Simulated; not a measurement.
Take Sn in the diamond structure (space group Fd-3m, No. 227) as the base.

Sn is taken in the cubic space group Fd-3m, origin choice 1 (No. 227), the diamond structure, Pearson symbol cF8. Lattice parameters: a = b = c = 6.656 Å, α = β = γ = 90.00°. Sn on 8a is surrounded by 4 Sn at 2.882 Å (tetrahedral). (Neighbours: up to the widest gap in distance over summed covalent radii, below 1.35, at either atom.)
(The calculation used a cell of 2 atoms; values per cell refer to that cell.)

Calculations: PBE/PAW, no SOC, earlier PAW set.

Base values:

| Quantity | Result |
|---|---|
| Lattice parameter a | 6.656 Å |

Modification: a hydrostatic pressure of 10 GPa.

**Question.** Estimate the effect on the lattice parameter a.

**Answer.** The lattice parameter a drops by 0.389 Å (6.656 Å → 6.267 Å).

**Question.** What does the calculation give for the valley order after the change?

**Answer.** The valley order (the lowest conduction-band minima on the path, energy above the VBM, named in the base's zone) amounts to Γ 0.03 eV; L along ⟨111⟩ 0.13 eV; a point along ⟨100⟩, about 0.7 Å⁻¹ from Γ 0.43 eV. Spin–orbit coupling, left out here, would raise the VBM of tin by more than the small gap at Γ.

Load acts through the strain it causes; cell and atoms are relaxed under it. Stability against distortions was not tested. Diamond-structure (grey) tin turns to the denser white tin near room temperature even at ambient pressure, so the diamond cell at 10 GPa is hypothetical; denser phases were not computed.
